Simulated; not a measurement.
A computed series for LaF3: pressure series

Take LaF₃ in an idealised high-symmetry cell (space group P6_3/mmc, No. 194) as the base. Real LaF₃ at ambient conditions has the trigonal tysonite structure (P-3c1), a distorted form with a larger cell, which was not run here.

```
CELL_PARAMETERS angstrom
      4.12925     0.00000     0.00000
     -2.06463     3.57604     0.00000
      0.00000     0.00000     7.28694
ATOMIC_POSITIONS crystal
  La 0.66667 0.33333 0.75000
  La 0.33333 0.66667 0.25000
  F  0.33333 0.66667 0.92012
  F  0.66667 0.33333 0.07988
  F  0.66667 0.33333 0.42012
  F  0.33333 0.66667 0.57988
  F  0.00000 0.00000 0.25000
  F  0.00000 0.00000 0.75000
```

Cell and atoms are relaxed at each pressure.

Calculations: DFT with PBEsol, PAW potentials and a 420 eV plane-wave cutoff, no spin-orbit coupling.

```json
[
 {"pressure (GPa)": "0", "volume per atom (Å³/atom)": "13.450"},
 {"pressure (GPa)": "0.3", "volume per atom (Å³/atom)": "13.417"},
 {"pressure (GPa)": "0.7", "volume per atom (Å³/atom)": "13.374"},
 {"pressure (GPa)": "1.5", "volume per atom (Å³/atom)": "13.290"},
 {"pressure (GPa)": "3", "volume per atom (Å³/atom)": "13.141"},
 {"pressure (GPa)": "5", "volume per atom (Å³/atom)": "12.955"},
 {"pressure (GPa)": "7.5", "volume per atom (Å³/atom)": "?"},
 {"pressure (GPa)": "10", "volume per atom (Å³/atom)": "12.545"}
]
```

Q: Fit the third-order Birch–Murnaghan form P(V) = (3B₀/2)[(V₀/V)^(7/3) − (V₀/V)^(5/3)]·[1 + (3/4)(B₀′ − 4)((V₀/V)^(2/3) − 1)] (squares taken in P) to the rows shown and predict the withheld row.

A: Least squares on the printed values gives V₀ = 13.450 Å³/atom, B₀ = 122 GPa, B₀′ = 4.6; this predicts 12.741 Å³/atom, and the run gives 12.741 Å³/atom, in agreement.

Load acts through the strain it causes; cell and atoms are relaxed under it. Whether these cells are dynamically stable was not tested. Competing high-pressure phases were not computed.
